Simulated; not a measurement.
Here is the system:

End structure of a flat layer of composition H2 (2 atoms a cell), a constructed model, named by its composition alone, at the in-plane lattice given:

```xyz
2
Lattice="4.0000 0.0000 0.0000 -1.0000 1.7321 0.0000 0.0000 0.0000 17.0000" Properties=species:S:1:pos:R:3 pbc="T T T"
H      0.0000     0.0000     8.0000
H      2.0000     0.0000     8.0000
```

Model: 2-atom slab, 6x11x1 mesh, Fermi-Dirac 0.05 eV, dipole correction, all atoms relaxed; held to the part of the start's symmetry that mesh and held atoms allow; spin-polarised (start moments in μB, atoms counted from 1: H1 1, H2 -1), no spin-orbit, no U. The starting moment vanished.

Question: What is the computed work function of the top face (PBE with D3(BJ) dispersion)?

Answer: 5.57 eV
